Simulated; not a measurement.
Start from MoS$_{2}$ in the 3R-MoS2 type structure (space group R3m, No. 160; layered, stacked along the Cartesian z axis).

```yaml
crystal:
  lattice:
    - [1.58761, 0.91661, 6.19494]
    - [-1.58761, 0.91661, 6.19494]
    - [0.00000, -1.83321, 6.19494]
  atoms:
    - { symbol: Mo, position: [0.00000, 0.00000, 0.00000] }
    - { symbol: S, position: [0.75030, 0.75030, 0.75030] }
    - { symbol: S, position: [0.58300, 0.58300, 0.58300] }
```

Cartesian axes are those of the cell as printed.

Computed with r2SCAN+rVV10, spin-orbit coupling left out.

For the base:

| Item | Value |
|---|---|
| Volume per atom | 18.03 Å³ |
| Band gap | 1.02 eV |
| Gap character | indirect, T → k = (0.167, -1/2, -0.167) in the run's primitive reciprocal basis |

Now apply this change: compressive biaxial strain of 1.86 % in the plane normal to [001], as in epitaxy on a mismatched substrate; the out-of-plane cell vector and the atoms relax.

Task: How does this affect the volume per atom, band gap, in-plane stress and gap character?

Result: The volume per atom drops by 0.47 Å³ (18.03 Å³ → 17.56 Å³); the band gap increases by 0.100 eV, from 1.02 eV to 1.13 eV; the mean in-plane stress (compression positive) comes out as +5.7 GPa; the gap character goes from indirect, T → k = (0.167, -1/2, -0.167) in the run's primitive reciprocal basis to indirect, T → Γ–S₀ (56 % along).

Stability against distortions was not tested.
